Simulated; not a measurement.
Migration barriers of interstitials in chalcogenides: PBE bands (plane waves to 420 eV, PAW, climbing-image NEB) beside the CHGNet universal potential on its own band (it has no charge state). Forward barriers of single hops from the lowest site run, static nuclei, no finite-size correction. The rows are a random draw from the bands that converged and passed our checks of state and shape. Saddle orders were checked for a part of the study's bands only and are not shown. Charge states are imposed. Spin-orbit coupling is left out.

```
Defect                                                   Route  Hop (Å), direction in the unit cell  End over start, densest mesh run (eV)                               Cell and PBE mesh  CHGNet k-points  PBE (eV)
-------------------------------------------  -----------------  -----------------------------------  -------------------------------------  ----------------------------------------------  ---------------  --------
interstitial Li in rock-salt PbS, charge +1  Li moves farthest       3.00 along (0.00, 0.00, -0.50)                                   0.00  64 sites, one k-point at (0.250, 0.250, 0.250)             none      0.60
interstitial Cu in MgS (Fm-3m), charge +1    Cu moves farthest        2.61 along (0.50, 0.00, 0.00)                                   0.00                                     64 sites, Γ             none      1.11
interstitial Cd in wurtzite CdSe, charge +2  Cd moves farthest      1.64 along (-0.02, 0.02, -0.23)                                   0.11  72 sites, one k-point at (0.125, 0.250, 0.250)             none      0.17
interstitial Li in wurtzite CdSe, charge +1  Li moves farthest       3.57 along (0.00, -0.02, 0.50)                                   0.00  72 sites, one k-point at (0.125, 0.250, 0.250)             none      0.23
interstitial Cu in CaS (Fm-3m), charge +1    Cu moves farthest        2.85 along (0.50, 0.00, 0.00)                                   0.00                                     64 sites, Γ             none      0.92
interstitial Li in wurtzite CdSe, charge +1  Li moves farthest     2.55 along (-0.67, -0.35, -0.05)                                   0.16  72 sites, one k-point at (0.125, 0.250, 0.250)             none      0.22
```

Q: What does CHGNet give for each row, and how does it differ from PBE over these rows?

A: In the order of the rows: 0.46, 0.77, 0.13, 0.21, 0.59, 0.25 eV. Against PBE it lies higher in 0 of 6 rows and lower in 3 (differences over 0.07 eV). The mean difference is -0.14 eV (median -0.09) and the mean size 0.15 eV; the largest, -0.34 eV, is in row 2.
